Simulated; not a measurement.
Results of LDA (plane waves, PAW) for GaSe (P-6m2, No. 187).

Settings: plane-wave cutoff 520 eV, 12×12×2 k mesh (along the axes of the cell as run), Fermi–Dirac smearing 0.01 eV, scalar-relativistic PAW data made under PBE.

Computed at the level's own relaxed cell.

What does this level give for the band gap, lattice constant a and lattice parameter c?


band gap: 0.79 eV (on the SCF k mesh)
lattice constant a: 3.714 Å
lattice parameter c: 15.639 Å

Spin–orbit coupling is not included.

The result took around 4 core-minutes (rough).
